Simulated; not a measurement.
What tensor shear ε_yz = +0.77 % does to NaI

Base system: NaI in the rock salt structure (space group Fm-3m, No. 225; a = 6.529 Å). Axes: x, y, z lie along the cube axes.

It is then changed as follows: tensor shear ε_yz = +0.77 % (engineering shear γ = 0.0154); the atoms relax in the strained cell.

All numbers come from PBE, no spin-orbit coupling. Settings: 9×9×9 k-points, 0.05 eV Fermi–Dirac smearing.

The volume per atom stays 34.79 Å³ and the space group becomes Immm (No. 71) (base: Fm-3m (No. 225)). The shortest interatomic distance stays 3.265 Å and the energy is nearly the same. The pressure (mean of the normal stresses, compression positive) stays 0.00 GPa and the band gap shrinks by 0.034 eV, from 3.58 eV to 3.54 eV. The gap character remains direct at Γ and the electron mass stays 0.27 mₑ (at Γ). The valence-band top at Γ (three highest levels, from the VBM) becomes 0.00, -0.03, -0.06 eV (base: 0.00, 0.00, 0.00 eV) and the valley order (the lowest conduction-band minima on the path, energy above the VBM, named in the base's zone) goes from Γ 3.58 eV; X along ⟨100⟩ 4.48 eV to Γ 3.54 eV; X along [100] 4.44 eV; X along [010] 4.45 eV; L along [11-1] 5.04 eV. The stress (xx, yy, zz, yz, xz, xy; compression positive) amounts to (0.00, 0.00, 0.00, -0.11, 0.00, 0.00) GPa.

Final structure:

```
CELL_PARAMETERS angstrom
      0.00000     3.28966     3.28966
      3.26452     0.02514     3.26452
      3.26452     3.26452     0.02514
ATOMIC_POSITIONS crystal
  I  0.00000 0.00000 0.00000
  Na 0.50000 0.50000 0.50000
```

Spin-orbit coupling, missing from the scalar runs, can matter with I. Masses are band curvatures over ±0.01 Å⁻¹ around the edge. No phonon test of stability was made. Labels are those of the standard path for the cell's own space group.
